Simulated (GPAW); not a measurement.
# What a tighter setting buys: kpts, YN (Fm-3m, 2 atoms in the cell)

```yaml
crystal:
  lattice:
    - [0.00000, 2.48949, 2.48949]
    - [2.48949, 0.00000, 2.48949]
    - [2.48949, 2.48949, 0.00000]
  atoms:
    - { symbol: Y, position: [0.00000, 0.00000, 0.00000] }
    - { symbol: N, position: [0.50000, 0.50000, 0.50000] }
```

Method: PBE, GPAW PAW datasets PBE (gpaw-data 1.0.1) (plane waves; GPAW).

Base settings: mode = pw; ecut = 900 eV; xc = PBE; kpts = 11 11 11; mesh shift (steps) = 0 0 0; occupations.name = methfessel-paxton; occupations.width = 0.1 eV; occupations.order = 0; nbands = -4; convergence.forces = 0.001 eV/Å.

Misses are taken against the tightest run, 13 13 13, which need not be fully converged itself. The energy is the free energy per atom.

The count of work is k-points × plane waves × bands × iterations; it is no time, and leaves out set-up, grids and terms that scale otherwise. 

The starting cell comes from a database of computed structures (which also holds hypothetical and non-ambient phases and stackings), without a prior relaxation at this level. Its lattice was rescaled by a random factor within 2.5 % of one.

| kpts | energy less reference (meV/atom) | count of work / reference |
|---|---|---|
| 1 1 1 | 6880.82 | 0.0078 |
| 2 2 2 | 503.95 | 0.020 |
| 3 3 3 | 94.42 | 0.030 |
| 4 4 4 | 26.04 | 0.044 |
| 5 5 5 | 9.20 | 0.064 |
| 6 6 6 | 3.67 | 0.10 |
| 8 8 8 | 0.77 | 0.22 |
| 9 9 9 | 0.38 | 0.25 |
| 11 11 11 | 0.08 | 0.50 |
| 13 13 13 | 0.00 | 1.0 |

Coarsest setting among those run that, with all tighter ones, holds the energy within 5 meV/atom of the reference: 6 6 6, off by 3.7 meV/atom; it needs 0.10 of the reference's count of work.

Coarsest setting among those run that, with all tighter ones, holds the energy within 0.5 meV/atom of the reference: 9 9 9, off by 0.38 meV/atom; it needs 0.25 of the reference's count of work.

Smallest miss in the energy for at most 0.05 times the reference's count of work: 4 4 4, with a miss of 26 meV/atom at a count of 0.044.

The step from 1 1 1 to 4 4 4: it takes the miss in the energy from 6900 to 26 meV/atom, for 5.7 times the count of work.

Left out of this page: 4 runs of the series outside the window shown, repeating another row's setting, or not comparable.
